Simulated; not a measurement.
Amorphous carbon (C128), 128 atoms at 2.58 g/cm³, one PBE-relaxed geometry, zone centre. Methods: PBE, scalar-relativistic without spin-orbit coupling; r2SCAN, scalar-relativistic without spin-orbit coupling. Plane waves to 420 eV (r2SCAN 500 eV). In the spin-polarised cell the level spacing at the Fermi energy can part levels of unlike spin. So small a spacing is comparable with the bands' dispersion over the mesh, so it is a value of this cell and mesh.

Preparation: random packing, a CHGNet melt and quench, and a DFT relaxation. The hot cell started wider than the set density and was brought back towards it in steps. It is the lowest in DFT energy of 4 quenches. It is a model cell: composition and starting density were chosen by hand, and all elements were melted together. No dispersion term was used. A short ab initio anneal came between quench and relaxation. Its density started from a set value of 2.76 and ended at 2.58 g/cm³. The quench (nominally 1600 K/ps over its main leg) was far faster than any real one, so the model tends to hold more defects than a real film. Values belong to this one cell and scatter from quench to quench. The volume was held where the preparation left it and the shape relaxed, at a PBE pressure of 6.9 GPa. Stress components on the final sampling reach 7.0 GPa. On a 2×2×2 Γ-centred mesh force components of up to 0.17 eV/Å stay, since the relaxation ran on one k-point at (1/4, 1/4, 1/4).

The relaxation ran on one k-point at (1/4, 1/4, 1/4). At PBE the level spacing at the Fermi energy is 0.06 eV on a 2×2×2 Γ-centred mesh, and the spacing at the zone centre alone 0.15 eV.

Problem. What zone-centre spacing does r2SCAN give, roughly?

Solution. 0.40 eV (+0.25 eV against PBE). The two runs also differ in their spin state: both have almost no net moment but local moments of opposite sign, and the absolute magnetisation is 4.2 μB per cell in PBE and 10.0 μB in r2SCAN. The change in spacing thus includes that of the spin polarisation. Other spin arrangements were not compared.

The highest filled and the lowest empty state spread over these numbers of atoms (participation numbers): PBE: 42.3 and 35.7; r2SCAN: 31.2 and 57.7.
